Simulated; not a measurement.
Starting structure for a constructed model of the (111) surface of silicon, (√3x√3)R30° Pb adatom at T4 (bottom of the slab: 3 F on 3 bottom sites).

```yaml
crystal:
  lattice:
    - [5.80181, 3.34968, 0.00000]
    - [-5.80181, 3.34968, 0.00000]
    - [0.00000, 0.00000, 30.00000]
  atoms:
    - { symbol: Si, position: [0.00000, 0.00000, 0.32559] }
    - { symbol: Si, position: [0.33333, 0.66667, 0.32559] }
    - { symbol: Si, position: [0.66667, 0.33333, 0.32559] }
    - { symbol: Si, position: [0.00000, 0.66667, 0.35191] }
    - { symbol: Si, position: [0.33333, 0.33333, 0.35191] }
    - { symbol: Si, position: [0.66667, 0.00000, 0.35191] }
    - { symbol: Si, position: [0.00000, 0.66667, 0.43086] }
    - { symbol: Si, position: [0.33333, 0.33333, 0.43086] }
    - { symbol: Si, position: [0.66667, 0.00000, 0.43086] }
    - { symbol: Si, position: [0.00000, 0.33333, 0.45718] }
    - { symbol: Si, position: [0.33333, 0.00000, 0.45718] }
    - { symbol: Si, position: [0.66667, 0.66667, 0.45718] }
    - { symbol: Si, position: [0.00000, 0.33333, 0.53614] }
    - { symbol: Si, position: [0.33333, 0.00000, 0.53614] }
    - { symbol: Si, position: [0.66667, 0.66667, 0.53614] }
    - { symbol: Si, position: [0.00000, 0.00000, 0.56245] }
    - { symbol: Si, position: [0.33333, 0.66667, 0.56245] }
    - { symbol: Si, position: [0.66667, 0.33333, 0.56245] }
    - { symbol: Si, position: [0.00000, 0.00000, 0.64141] }
    - { symbol: Si, position: [0.33333, 0.66667, 0.64141] }
    - { symbol: Si, position: [0.66667, 0.33333, 0.64141] }
    - { symbol: Si, position: [0.00000, 0.66667, 0.66772] }
    - { symbol: Si, position: [0.33333, 0.33333, 0.66772] }
    - { symbol: Si, position: [0.66667, 0.00000, 0.66772] }
    - { symbol: F, position: [0.00000, 0.00000, 0.26959] }
    - { symbol: F, position: [0.33333, 0.66667, 0.26959] }
    - { symbol: F, position: [0.66667, 0.33333, 0.26959] }
    - { symbol: Pb, position: [0.00000, 0.00000, 0.73041] }
```

All values below come from PBE (plane waves to 420 eV, PAW).

Set-up: 28 atoms, 13.8 Å thick at the start with caps and adatoms (thin: gaps and levels are the slab's own); mesh 5x5x1; 0.025 eV smearing; dipole correction on; 6 atoms held, the rest relaxed; symmetry of the start imposed; spin-polarised, no spin-orbit, no U. Held atoms (counted from 1): 1, 2, 3, 4, 5, 6.

Question: Which atoms move most when this structure relaxes, how far, and what energy is gained?

Answer: the energy falls by 0.60 eV. The run ends with a moment of 0.0 μB a cell, a value that depends on the mesh. In PBE it is, or lies within 0.01 eV a 1x1 cell of, the lowest of the 2 structures of its composition computed so far; subsurface sites and larger cells were not tried. Moves over a fifth of the largest (Å, atoms counted from 1):

```csv
atom,Δx,Δy,Δz
Si19,0.00,0.00,-0.29
Si16,0.00,0.00,-0.25
Si20,0.00,0.00,0.13
Si21,0.00,0.00,0.13
Si22,-0.10,0.06,-0.03
Si23,0.00,-0.12,-0.03
Si24,0.10,0.06,-0.03
Si17,0.00,0.00,0.08
Si18,0.00,0.00,0.08
F25,0.00,0.00,0.06
F26,0.00,0.00,0.06
F27,0.00,0.00,0.06
```

Path of the relaxation:

| step | E − E_final (eV) | largest force component (eV/Å) |
|---|---|---|
| 1 | 0.599 | 2.235 |
| 2 | 0.125 | 1.037 |
| 3 | 0.003 | 0.133 |
| 4 | 0.000 | 0.029 |
| 5 | 0.000 | 0.005 |
